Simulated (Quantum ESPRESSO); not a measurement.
Input and output of a self-consistent single point for the (110) slab of CdSe (cut from a parent of space group no. 186; 12 atoms in the cell) (Quantum ESPRESSO).

Method of the run: PBE, GBRV 1.5 ultrasoft (PBE) pseudopotentials (plane waves; Quantum ESPRESSO).

The change in words: vacuum of 8 angstrom (first run: 16 Å); tstress: true → default; tefield: default → true; dipfield: default → true; edir: default → 3; emaxpos: default → 0.97; eopreg: default → 0.05; and 1 further keys. Reference geometry:
```
CELL_PARAMETERS angstrom
      6.98349     0.00000     0.00000
      0.00000     7.41473     0.00000
      0.00000     0.00000    20.34610
ATOMIC_POSITIONS crystal
  Cd 0.50005 0.41667 0.39320
  Cd 0.00005 0.08333 0.39320
  Cd 0.50005 0.91667 0.50000
  Cd 0.00005 0.58333 0.50000
  Cd 0.50005 0.41667 0.60680
  Cd 0.00005 0.08333 0.60680
  Se 0.12409 0.41667 0.39320
  Se 0.62409 0.08333 0.39320
  Se 0.12409 0.91667 0.50000
  Se 0.62409 0.58333 0.50000
  Se 0.12409 0.41667 0.60680
  Se 0.62409 0.08333 0.60680
```

Reference input (self-consistent single point, DFT, PBE, plane waves, GBRV 1.5 ultrasoft (PBE) pseudopotentials): ecutwfc = 40 Ry; ecutrho = 200 Ry; occupations = smearing; smearing = mp; degauss = 0.0073499 Ry; mixing_mode = local-TF; potentials = {Cd: cd_pbe_v1.uspp.F.UPF, Se: se_pbe_v1.uspp.F.UPF}; K_POINTS = automatic 3 3 1 0 0 0; conv_thr = 1e-11 Ry; mixing_beta = 0.3. This run's input differs from it in these lines:

```diff
@@ -7,3 +7,4 @@
     tprnfor = .true.
-    tstress = .true.
+    tefield = .true.
+    dipfield = .true.
 /
@@ -18,2 +19,6 @@
     degauss = 0.0073499
+    edir = 3
+    emaxpos = 0.970
+    eopreg = 0.05
+    eamp = 0.0
 /
@@ -30,16 +35,16 @@
    0.000000000     7.414733000     0.000000000
-   0.000000000     0.000000000    20.346100000
+   0.000000000     0.000000000    12.346090000
 ATOMIC_POSITIONS {angstrom}
-Cd    3.492095175    3.089474555    8.000005136
-Cd    0.000349175    0.617891945    8.000005136
-Cd    3.492095175    6.796841055   10.173050000
-Cd    0.000349175    4.325258445   10.173050000
-Cd    3.492095175    3.089474555   12.346094864
-Cd    0.000349175    0.617891945   12.346094864
-Se    0.866581522    3.089474555    8.000005136
-Se    4.358327522    0.617891945    8.000005136
-Se    0.866581522    6.796841055   10.173050000
-Se    4.358327522    4.325258445   10.173050000
-Se    0.866581522    3.089474555   12.346094864
-Se    4.358327522    0.617891945   12.346094864
+Cd    3.492095175    3.089474555    3.999997353
+Cd    0.000349175    0.617891945    3.999997353
+Cd    3.492095175    6.796841055    6.173045000
+Cd    0.000349175    4.325258445    6.173045000
+Cd    3.492095175    3.089474555    8.346092647
+Cd    0.000349175    0.617891945    8.346092647
+Se    0.866581522    3.089474555    3.999997353
+Se    4.358327522    0.617891945    3.999997353
+Se    0.866581522    6.796841055    6.173045000
+Se    4.358327522    4.325258445    6.173045000
+Se    0.866581522    3.089474555    8.346092647
+Se    4.358327522    0.617891945    8.346092647
 K_POINTS {automatic}
```

Output, abridged:

```
     Self-consistent Calculation

     iteration #  1     ecut=    40.00 Ry     beta= 0.30

---- Real-time Memory Report at c_bands before calling an iterative solver
           696 MiB given to the printing process from OS
           250 MiB allocation reported by mallinfo(arena+hblkhd)
------------------

     Threshold (ethr) on eigenvalues was too large:
     Diagonalizing with lowered threshold

---- Real-time Memory Report at c_bands before calling an iterative solver
           871 MiB given to the printing process from OS
           272 MiB allocation reported by mallinfo(arena+hblkhd)
------------------

   [... lines left out ...]
           941 MiB given to the printing process from OS
           346 MiB allocation reported by mallinfo(arena+hblkhd)
------------------

     negative rho (up, down):  1.297E-01 0.000E+00

     Adding external electric field

     Computed dipole along edir(3) :
        Elec. dipole          0.0367 Ry au,          0.0933 Debye
        Ion. dipole           0.0367 Ry au,          0.0933 Debye
        Dipole                0.0017 Ry au,          0.0042 Debye
        Dipole field          0.0000 Ry au,

        Potential amp.       -0.0002 Ry
        Total length         22.1642 bohr
     End of self-consistent calculation

     the Fermi energy is     0.6462 ev

!    total energy              =    -950.25630413 Ry
     estimated scf accuracy    <          4.7E-12 Ry
     smearing contrib. (-TS)   =       0.00000000 Ry
     internal energy E=F+TS    =    -950.25630414 Ry

     electric field correction =       0.00000001 Ry

     convergence has been achieved in  19 iterations

     negative rho (up, down):  1.297E-01 0.000E+00

     Forces acting on atoms (cartesian axes, Ry/au):

     atom    1 type  1   force =    -0.01545475   -0.02262527    0.02105649
     atom    2 type  1   force =    -0.01545477    0.02262532    0.02105626
     atom    3 type  1   force =     0.01058587    0.01546986   -0.00000584
     atom    4 type  1   force =     0.01058602   -0.01546986   -0.00000619
   [... lines left out ...]
     atom    9 type  2   force =     0.00603457   -0.00968144    0.00000617
     atom   10 type  2   force =     0.00603457    0.00968147    0.00000618
     atom   11 type  2   force =     0.00714444    0.00608775    0.03360712
     atom   12 type  2   force =     0.00714444   -0.00608772    0.03360713

     Total force =     0.102999     Total SCF correction =     0.000009

   JOB DONE.
```

The run converged in 19 iterations. Against the reference run the free energy stays essentially unchanged (within 1 meV/atom), the largest force hardly changes (0.896 to 0.897 eV/Å) and the gap on the mesh goes from 0.795 to 0.779 eV.

The starting cell comes from a database of computed structures (which also holds hypothetical and non-ambient phases and stackings), without a prior relaxation at this level. The slab is cut from that crystal, and its faces are unrelaxed. Its lattice was rescaled in the plane by a random factor within 2.5 % of one. Spin polarisation is off, though cut faces can carry moments; a gap of a slab can lie between surface states.

Cost on one core of a shared machine: roughly 8 min.
